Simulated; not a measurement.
## Effect of Br → F on CsPbBr3

The parent structure is CsPbBr3 in the cubic perovskite structure (space group Pm-3m, No. 221; a = 5.938 Å).

Perturbation: every Br is replaced by F, then cell and atoms are relaxed.

All numbers come from r2SCAN (PAW; 500 eV plane waves; no SOC). Γ-centred 7×7×7 mesh, Fermi–Dirac width 0.05 eV, for the changed cell.

```json
[
 {"quantity": "volume per atom", "base": "41.87 Å³", "changed": "22.58 Å³", "shift": "-19.29 Å³"},
 {"quantity": "density", "base": "4.60 g/cm³", "changed": "5.84 g/cm³", "shift": "+1.24 g/cm³"},
 {"quantity": "lattice parameter a", "base": "5.938 Å", "changed": "4.833 Å", "shift": "-1.105 Å"},
 {"quantity": "space group", "base": "Pm-3m (No. 221)", "changed": "Pm-3m (No. 221)", "shift": "–"},
 {"quantity": "band gap", "base": "2.03 eV", "changed": "3.18 eV", "shift": "+1.15 eV"},
 {"quantity": "gap character", "base": "direct at R", "changed": "direct at R", "shift": "–"},
 {"quantity": "electron mass (degenerate bands, along [100])", "base": "0.091, 0.82, 0.82 mₑ (at R)", "changed": "0.23, 0.77, 0.77 mₑ (at R)", "shift": "–"},
 {"quantity": "hole mass", "base": "0.17 mₑ (at R)", "changed": "0.36 mₑ (at R)", "shift": "–"}
]
```

Cost of the whole job for the changed cell (relaxation, final SCF and bands): about 50 core-seconds (a rough figure).

Spin-orbit coupling, missing from the scalar runs, can matter with Pb. Masses are band curvatures over ±0.01 Å⁻¹ around the edge. Stability against distortions was not tested. Many cubic perovskites are stable only at high temperature; tilts and polar distortions were not tested. This is not the structure that CsPbBr3 has at room temperature and ambient pressure.
